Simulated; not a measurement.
# H on the 1x1 (110) surface of IrAl (cut with top plane Al + Ir), one in a 2x2 cell, started at the site 'bridge Ir-Ir (span 3.0 Å)'

Host crystal: IrAl, a metal or without a clear band gap (PBE).

Computed with PBE (plane waves to 420 eV, PAW).

Slab: 33 atoms, 6.6 Å thick at the start under the adsorbate (thin: gaps and levels are the slab's own); k 5x4x1, smearing 0.1 eV, dipole-corrected; 16 atoms held, the rest relaxed; start symmetry kept, larger cells not searched; no spin, no spin-orbit, no U, no dispersion correction. At the end it is bonded to 2 Ir. In PBE it is, or lies within 0.03 eV of, the lowest of the starts that converged.

* **adsorption energy against ½ H2(g)**: -417 meV
* **work function of the top face**: 5.00 eV
* **change of the work function**: -0.036 eV
* **change of the step from the bottom to the top vacuum level, against the clean slab**: -0.038 eV
* **energy released by relaxation**: 0.092 eV
* **height of the binding atom over the mean of the host atoms within 0.3 Å of the top one**: 1.022 Å
* **nearest host atoms of the binding atom**: Ir at 1.83 Å, Ir at 1.83 Å, Al at 2.40 Å
* **largest move of a host atom**: 0.07 Å
* **caution**: the clean host was not checked against rearrangement in a larger or rattled cell
* **cost**: about 13 core-minutes (a rough figure)

A negative adsorption energy means that the adsorbate is more stable on the surface than in its reference.
